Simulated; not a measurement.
Consider the following.

```xyz
3
Lattice="3.5679 0.0000 0.0000 -1.7840 3.0899 0.0000 0.0000 0.0000 5.5654" Properties=species:S:1:pos:R:3 pbc="T T T"
Hf     0.0000     0.0000     0.0000
S      1.7840     1.0300     4.1142
S      0.0000     2.0599     1.4512
```

The numbers are results of PBEsol+D3BJ with spin-orbit coupling, rigid bands (plane waves, PAW), not measurements. Condition of this run: biaxial stress xx = yy = -1 GPa (compression positive) (the target of the relaxation). Geometry: cell and atoms relaxed with PBEsol+d3bj, then loaded as said.

Question: What conductivity effective mass do dilute electrons have at 300 K?

Answer: 0.42 (x), 0.42 (y), 1.57 (z) mₑ.

Question: Predict the hole conductivity mass (n e² τ/σ) at 300 K, by direction if it differs.

Answer: 1.69 (x), 1.69 (y), 0.22 (z) mₑ.

Question: And the band gap?

Answer: 0.48 eV at this level; semilocal functionals usually fall short of the measured gap.

Rigid bands, one relaxation time for all states, no polarons. Geometry: cell and atoms relaxed with PBEsol+D3(BJ).

Computed structure with no diffraction record at hand here (it may be known, metastable or hypothetical): HfS2 under load (space group P-3m1). PBEsol with a dispersion correction tends to overbind, so the cell can be several per cent short, in bad cases over ten, which usually narrows a gap: HfS2 under load (space group P-3m1).
